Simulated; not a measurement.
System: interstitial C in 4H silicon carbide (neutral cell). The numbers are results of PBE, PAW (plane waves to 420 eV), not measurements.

Cell of 72 host sites held at the relaxed PBE lattice; the Γ point alone; Fermi-Dirac width 0.01 eV, spin-restricted; finite-size errors left in. Energies are static. The charge state is imposed; whether it is stable for some Fermi level was not computed. Sites that were not tried may lie lower.

Barriers: single points on a 2×2×2 k-point mesh shifted by half a step along c at the bands' geometries (they differ from the bands' own by up to 0.09 eV, and are uncertain by about as much).

A. several atoms move together, Si the farthest (a rearrangement that moves the defect's centre by under 1 Å); the atom moves 0.53 Å along (0.00, 0.17, 0.00) of the unit cell; the moving atom starts with neighbours C at 1.71, C at 1.80, C at 1.81, C at 2.04 Å and ends with C at 1.71, C at 1.80, C at 1.81, C at 2.04 Å; the start lies 0.46 eV above the lowest site run; saddle order first order.
B. several atoms move together, C the farthest; the atom moves 1.53 Å along (0.00, -0.49, 0.00) of the unit cell; the moving atom starts with neighbours C at 1.36; Si at 1.78, Si at 1.90, Si at 2.20 Å and ends with C at 1.36; Si at 1.78, Si at 1.90, Si at 2.20 Å; saddle order inconclusive, on a symmetry element.

A band can be held on a symmetry element, so unchecked saddle points there may be too high.

Problem. Rank these by forward barrier (lowest first), as PBE, PAW gives it.

Solution. A (0.043 eV), B (1.28 eV)
